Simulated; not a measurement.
PBE against PBEsol: ZrO2, electrons 2.0×10^21 cm⁻³

The parent structure is ZrO2 (space group P4_2/nmc, No. 137; a = 3.6208 Å, c = 5.2843 Å).

(Cell as relaxed with PBE.)

Levels (PAW, earlier PAW set): PBE (420 eV, without spin-orbit coupling); PBEsol (420 eV, no SOC).

Each level relaxes its own structure.

```
base                      PBE    PBEsol
-------------------  --------  --------
volume per atom      11.55 Å³  11.09 Å³
lattice parameter a  362.1 pm  358.4 pm
band gap              4.04 eV   4.00 eV
```

Perturbation: electrons 2.0×10^21 cm⁻³, on a uniform background at fixed cell.

```json
[
 {"quantity": "gap character", "PBE": "indirect, k = (0.231, 0.231, 0) in the run's primitive reciprocal basis → Γ", "PBEsol": "indirect, M–Γ (56 % along) → Γ"},
 {"quantity": "gap between the host's bands", "PBE": "4.09 eV", "PBEsol": "4.06 eV"},
 {"quantity": "shift of the gap caused by the change", "PBE": "+0.05 eV", "PBEsol": "+0.05 eV"},
 {"quantity": "Fermi level relative to the doped band's edge (positive inside the band; to 0.05 eV)", "PBE": "+0.40 eV", "PBEsol": "+0.40 eV"}
]
```

They agree on the gap character: in both the gap is indirect, from nearly the same point on the Γ–M line to Γ, and the small difference in k is within the k-point sampling. PBE's gap between the host's bands lies 0.038 eV above PBEsol's; the two agree on the shift of the gap caused by the change and Fermi level from band edge. Neither level is exact; PBEsol is the comparison here, not a measurement.

Carriers are added with a uniform compensating background; total energy and stress of such cells depend on the potential's zero and are not compared; many-body gap narrowing is missing at this level. Whether these cells are dynamically stable was not tested. This is not the structure that ZrO2 has at room temperature and ambient pressure.
